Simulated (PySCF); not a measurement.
PySCF 2.14.0, HF/def2-svp, cosx_no_pjs: perfluoro-THF (FC1(F)OC(F)(F)C(F)(F)C1(F)F), 13 atoms. The geometry is a generated start, not checked to be a minimum at this level.

```python
import time
import numpy
from pyscf import lib
from pyscf import gto, scf, dft, mp, cc, sgx
lib.logger.TIMER_LEVEL = 4
t0 = time.perf_counter()

mol = gto.M(
    atom='''
F      2.37320000     0.72160000    -0.20420000
C      1.31280000     0.12110000     0.32450000
F      1.76820000    -0.73110000     1.25150000
O      0.48360000     1.05560000     0.90170000
C     -0.84160000     0.90720000     0.55840000
F     -1.59890000     0.95360000     1.64850000
F     -1.23100000     1.91480000    -0.23220000
C     -0.97160000    -0.45350000    -0.20050000
F     -1.90590000    -0.42350000    -1.15180000
F     -1.28290000    -1.43570000     0.65900000
C      0.46780000    -0.64660000    -0.74390000
F      0.59580000    -0.05920000    -1.94410000
F      0.83040000    -1.92420000    -0.86690000
''',
    basis='def2-svp',
    max_memory=4000,
    verbose=4,
)
mf = scf.RHF(mol)
mf = sgx.sgx_fit(mf, pjs=False)
mf.with_df.dfj = True
mf.chkfile = None
mf.kernel()
print('SCF converged:', mf.converged)
print('E(SCF) = %.10f' % mf.e_tot)
print('basis functions:', mol.nao_nr())
print('integrals held in memory:', getattr(mf, '_eri', None) is not None)
t1 = time.perf_counter()
print('wall of the SCF part: %.3f s' % (t1 - t0))
print('run ended')
```

```bash
OMP_NUM_THREADS=32 OPENBLAS_NUM_THREADS=1 python -u run.py
```

The program reports basis functions: 182.

Hardware: AMD EPYC (Zen 5), 96 cores on 1 socket, no SMT, 12 L3 cache groups.

On 32 threads, 1 BLAS thread this takes 3.4 s. Times are wall-clock medians of two to five runs, from launch to exit, with nothing else on the machine. Unless noted, each process is bound to its own block of adjacent cores. The times hold for this build (conda-forge: OpenMP (GNU), OpenBLAS with its own threads, libcint, Libxc). Scratch files lie in a memory file system.

Question: Speed this job up; the result has to stay within 1.0 meV/atom in energy. Keep to 32 cores.

Answer: This is not unique; one that fits is going from two_electron_scheme = COSX exchange (sgx_fit, pjs=False) with fitted J to two_electron_scheme = exact four-centre integrals, one of the fastest among the values tried that keep the result.

```diff
-mf = sgx.sgx_fit(mf, pjs=False)
-mf.with_df.dfj = True
```

Time: 3.4 s to 1.1 s (3.2× as fast). These two results differ by: energy 0.63 meV/atom. Others tried: two_electron_scheme = exact four-centre integrals, mol.max_memory = 200000 MB, mf.with_df.grids_level_i = not set, mf.with_df.grids_level_f = not set (1.1 s); two_electron_scheme = density fitting of J alone, exact K, mf.with_df.grids_level_i = not set, mf.with_df.grids_level_f = not set (1.4 s); two_electron_scheme = COSX exchange (sgx_fit, pjs) with fitted J, mf.with_df.grids_level_i = 1, mf.with_df.grids_level_f = 1 (2.4 s); two_electron_scheme = COSX exchange (sgx_fit, pjs) with fitted J, mf.with_df.grids_level_i = 2 (default), mf.with_df.grids_level_f = 2 (default) (3.4 s); two_electron_scheme = COSX exchange (sgx_fit, pjs) with fitted J, mf.with_df.grids_level_i = 1, mf.with_df.grids_level_f = 3 (4.3 s); two_electron_scheme = exact four-centre integrals, mol.max_memory = 500 MB, mf.with_df.grids_level_i = not set, mf.with_df.grids_level_f = not set (5.7 s); two_electron_scheme = COSX exchange (sgx_fit, pjs) with fitted J, mf.with_df.grids_level_i = 1, mf.with_df.grids_level_f = 4 (5.9 s). Repeats scatter by up to 6 %. Launch, exit and the like take 0.74 s of the 1.1 s.
